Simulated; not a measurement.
CdIn2Te4, response to strain

Start from CdIn₂Te₄ (space group I-4, No. 82; a = 6.234 Å, c = 12.420 Å). Axes: x, y, z lie along a, b, c of the conventional cell.

Strains are applied to the cell and any free atomic positions relax.

The values are results of PBEsol (PAW, no spin-orbit coupling), not measurements.

```json
[
 {"change": "base", "electron mass": "0.12 mₑ along c, 0.073 mₑ across (at Γ)", "largest internal atomic displacement": "–", "volume per atom": "34.47 Å³"},
 {"change": "uniaxial strain ε_xx = +0.75 %", "electron mass": "0.12 mₑ along z, 0.074 mₑ across (at Γ)", "largest internal atomic displacement": "0.011 Å", "volume per atom": "34.73 Å³"},
 {"change": "uniaxial strain ε_xx = +1.50 %", "electron mass": "0.12 mₑ along z, 0.076 mₑ across (at Γ)", "largest internal atomic displacement": "0.023 Å", "volume per atom": "34.99 Å³"},
 {"change": "uniaxial strain ε_xx = +2.25 %", "electron mass": "0.12 mₑ along z, 0.077 mₑ across (at Γ)", "largest internal atomic displacement": "0.035 Å", "volume per atom": "35.25 Å³"},
 {"change": "uniaxial strain ε_xx = +3.00 %", "electron mass": "0.081 mₑ along x, 0.077 mₑ along y, 0.12 mₑ along z (at Γ)", "largest internal atomic displacement": "0.048 Å", "volume per atom": "35.51 Å³"}
]
```

With Te present, leaving out spin-orbit coupling can change the band edges. The levels and masses belong to the bands next to the band gap. Effective masses come from finite differences of ±0.01 Å⁻¹. Whether these cells are dynamically stable was not tested.
